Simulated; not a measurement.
The reference is Sc in the hcp (Mg type) structure (space group P6_3/mmc, No. 194; a = 3.3179 Å, c = 5.1860 Å; relaxed with 0.1 eV smearing). Axes: x lies along a and z along c of the hexagonal cell.

The values are results of PBE, no spin-orbit coupling, not measurements.

Perturbation: the cell is compressed by 2.00 % along x with no lateral relaxation; the atoms relax in the strained cell.

Task: Predict the stress tensor and what it implies for the stiffness.

Result: Stress of the strained cell less that of the base (GPa, compression positive):
```
    2.1     0.0     0.0
    0.0     0.8     0.0
    0.0     0.0     0.6
```

Then −Δσ_ii/ε with ε = -0.0200 gives secant stiffness values (nonlinear terms included at this strain): C11 ≈ 104 GPa, C12 ≈ 39 GPa and C13 ≈ 30 GPa.

Stability against distortions was not tested. The final runs are not spin-polarised.
